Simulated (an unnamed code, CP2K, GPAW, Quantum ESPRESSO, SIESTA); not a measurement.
**Code comparison for CdCo2N2 (C2/m, 5 atoms in the cell)**

Self-consistent single point, at a second geometry (lattice scaled by 0.98). First geometry:

```yaml
crystal:
  lattice:
    - [2.65512, -1.53211, 0.00000]
    - [2.65512, 1.53211, 0.00000]
    - [-1.91309, 0.00000, 8.29973]
  atoms:
    - { symbol: Cd, position: [0.50000, 0.50000, 0.50000] }
    - { symbol: Co, position: [0.37077, 0.37077, 0.10323] }
    - { symbol: Co, position: [0.62923, 0.62923, 0.89677] }
    - { symbol: N, position: [0.27822, 0.27822, 0.84757] }
    - { symbol: N, position: [0.72178, 0.72178, 0.15243] }
```

Shared settings, as the unnamed code writes them: kpoints.mp_grid.grid = 10 10 3; scf.occupations.method = fermi_dirac; scf.occupations.width = 0.1 eV. Potentials and cutoffs stand in the table.

| code | model | ΔF from the first geometry (meV/atom) | pressure (GPa) | largest force (eV/Å) | cutoff |
|---|---|---|---|---|---|
| Quantum ESPRESSO | PBEsol, SSSP 1.1.2 efficiency (PBE) pseudopotentials | -13.4 | 1.40 | 0.325 | 50 Ry |
| CP2K | PBEsol, GPW, DZVP-MOLOPT-SR-GTH basis, GTH-PBE potentials (GTH_POTENTIALS) | -7.9 | 3.60 | 0.388 | grid 600 Ry |
| SIESTA | GGA PBEsol, numerical atomic orbitals DZP, PseudoDojo PBEsol standard norm-conserving potentials (rewritten from UPF to PSML) | -11.5 | 2.97 | 0.750 | grid 400 Ry |
| GPAW | PBEsol, GPAW PAW datasets PBEsol (made by gpaw-setup) | -2.9 | – | 0.527 | 950 eV |
| unnamed code | PBEsol, PAW files made with PBE | -13.1 | 2.16 | 0.319 | default |

For Quantum ESPRESSO (by 0.7 GPa) the energy change implies a higher mean pressure, against the two pressures, than for the other programs: a sign of finite-basis (Pulay) stress.

Size of the force on each atom (eV/Å): Sizes of forces hide their directions.

```
code                Cd1    Co2    Co3     N4     N5
----------------  -----  -----  -----  -----  -----
Quantum ESPRESSO  0.000  0.017  0.017  0.325  0.325
CP2K              0.000  0.026  0.026  0.388  0.388
SIESTA            0.000  0.135  0.135  0.750  0.750
GPAW              0.000  0.057  0.057  0.527  0.527
unnamed           0.000  0.025  0.025  0.319  0.319
```

A dash marks a value that a program does not give, or that is left out as unsure.

On the unnamed code's run: spin polarisation is off, so a magnetic state, if there is one, cannot be reached.

The spread over the programs that give each value: ΔF from the first geometry within 10.5 meV/atom; pressure within 2.20 GPa; largest force within 0.431 eV/Å.

CP2K and SIESTA use small atom-centred bases, whose incompleteness enters pressures, forces and empty levels differently from a plane-wave cutoff. The unnamed code's pressure is given at a fixed set of plane waves, as the other plane-wave codes print theirs; with its correction for the finite basis it is 2.41 GPa (the shift of 0.25 GPa shows how far the cutoff is from converged). The pressure of GPAW is left out: its cutoff lies under the one at which its stress was checked. In the pressure, CP2K (by 1.82) and SIESTA (by 1.19) lie more than 1 GPa from the median of the plane-wave programs. In the force vectors, SIESTA (by 0.425) and GPAW (by 0.202) lie more than 0.08 eV/Å from the median of the plane-wave programs.

The starting cell comes from a database of computed structures (which also holds hypothetical and non-ambient phases and stackings), without a prior relaxation at this level. For this run, on top of that: lattice scaled by 0.98.

Keys are those of the unnamed code.
